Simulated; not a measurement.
NiSi2 (fluorite type), cell Si64Ni32, started from the crystal [in the run: it stayed crystalline; mean temperature 1184 K (target 1170 K)]; MD at a mean temperature of 1184 K and a mean pressure of -0.2 GPa, 7.4 ps sampled (in preparation the cell's shape was held), k-points: one point, (1/4, 1/4, 1/4), no spin polarisation or spin-orbit coupling.

Prepared at the same level. The single k-point off the zone centre breaks the cell's symmetry and adds a spurious shear stress. Local magnetic moments are left out. On the run's last frame a denser k-mesh moved the forces by 0.045 eV/Å rms, the static pressure by -0.38 GPa and the free energy by -4 meV/atom, which is about how far such values are converged. Warnings of the run: stress scf threshold loose, symmetry auto disabled.

What first peak of g(Ni-Ni); first peak of g(Si-Si); first peak of g(Ni-Si); Si-Si-Si angle; Ni-Si-Ni angle does PBE run with an electronic-structure code give?


The first peak of g(Ni-Ni) is 3.91 Å, height 5.3 and the first peak of g(Si-Si) comes out as 2.72 Å, height 2.8. The first peak of g(Ni-Si) is 2.36 Å, height 6.3. The Si-Si-Si angle is mean 106°, spread 33°, most frequent near 88° and the Ni-Si-Ni angle comes out as mean 109°, spread 7°, most frequent near 110°.
